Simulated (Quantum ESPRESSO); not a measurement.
A working Quantum ESPRESSO input for Zn₂PO₅ (P-1, 16 atoms in the cell) (DFT, PBEsol, plane waves, GBRV 1.5 ultrasoft (PBESOL) pseudopotentials):

```fortran
&control
   calculation = 'scf'
   outdir = './tmp/'
   pseudo_dir = './'
   verbosity = 'high'
   tprnfor = .true.
   tstress = .true.
/
&system
   ibrav = 0
   nat = 16
   ntyp = 3
   ecutwfc = 50
   ecutrho = 250
   occupations = 'smearing'
   smearing = 'fermi-dirac'
   degauss = 0.0073499
/
&electrons
   conv_thr = 1.0d-9
/
ATOMIC_SPECIES
Zn    65.3800  zn_pbesol_v1.uspp.F.UPF
P     30.9738  p_pbesol_v1.5.uspp.F.UPF
O     15.9990  o_pbesol_v1.2.uspp.F.UPF
CELL_PARAMETERS angstrom
   5.5993300000     0.0000000000     0.0000000000
   0.2833980000     5.7533240000     0.0000000000
   1.3903710000     1.4744140000     6.2418180000
ATOMIC_POSITIONS crystal
Zn    0.3875300000    0.2431900000    0.5087100000
Zn    0.6124700000    0.7568100000    0.4912900000
Zn    0.0329400000    0.7397400000    0.8102200000
Zn    0.9670600000    0.2602600000    0.1897800000
P     0.8346900000    0.2493200000    0.7272800000
P     0.1653100000    0.7506800000    0.2727200000
O     0.7804000000    0.9892900000    0.8485000000
O     0.2196000000    0.0107100000    0.1515000000
O     0.9387100000    0.3878500000    0.8679900000
O     0.0612900000    0.6121500000    0.1320100000
O     0.6026900000    0.3816100000    0.6638900000
O     0.3973100000    0.6183900000    0.3361100000
O     0.9683800000    0.7472500000    0.4846800000
O     0.0316200000    0.2527500000    0.5153200000
O     0.3588100000    0.8925600000    0.6886400000
O     0.6411900000    0.1074400000    0.3113600000
K_POINTS automatic
4 3 3  0 0 0
```

The run converged in 17 iterations: free energy E − TS -29913.9040 eV; Fermi level (on the code's own zero) 4.85 eV; pressure -5.33 GPa; largest force (vector length) 0.641 eV/Å. Each of these slips is then made, one at a time:

(1)
```diff
-   nat = 16
+   nat = 15
```

(2)
```diff
    degauss = 0.0073499
-/
 &electrons
```

(3)
```diff
-K_POINTS automatic
-4 3 3  0 0 0
+K_POINTS gamma
```

Problem. Predict the outcome of each change.

Solution. 
(1) An atom count that does not match the list of atoms. The run converged in 14 iterations without an error; against the sound input the pressure goes from -5.33 to -5.89 GPa, the largest force goes from 0.641 to 1.965 eV/Å and a clean gap of 0.79 eV is found on the mesh, where there was none. The full log also holds: “Warning: card O     0.6411900000    0.1074400000    0.3113600000 ignored”.

(2) A namelist without its closing slash. The program stopped before any SCF iteration.
```
Error in routine  read_namelists (1):
bad line in namelist &system: "&electrons" (error could be in the previous line)
```

(3) A single k-point for a small cell without a clean gap. The run converged in 22 iterations without an error; against the sound input the free energy rises by 47.2 meV/atom, the pressure goes from -5.33 to -5.47 GPa and the largest force goes from 0.641 to 0.729 eV/Å.

The starting cell comes from a database of computed structures (which also holds hypothetical and non-ambient phases and stackings), without a prior relaxation at this level. It matches the mineral tarbuttite, Zn₂PO₄(OH), with the hydrogen left out, so Zn₂PO₅ here is a hypothetical compound, and its odd electron count comes from the missing hydrogen. In the base run, with a pressure of about -5 GPa the cell is away from its equilibrium volume at this level. The run gives no clean gap (levels at the Fermi energy touch, overlap or are partly filled at this smearing), which alone does not show that the compound is a metal. All runs are without spin polarisation, though each Zn₂PO₅ unit has an odd number of electrons; a magnetic state, which may lie lower and have a gap, was not tried. Without a gap this mesh is coarse (it stands for a supercell whose shortest vector is 17 Å).

Left out of this page: 3 runs of the series outside the window shown, repeating another row's setting, or not comparable.
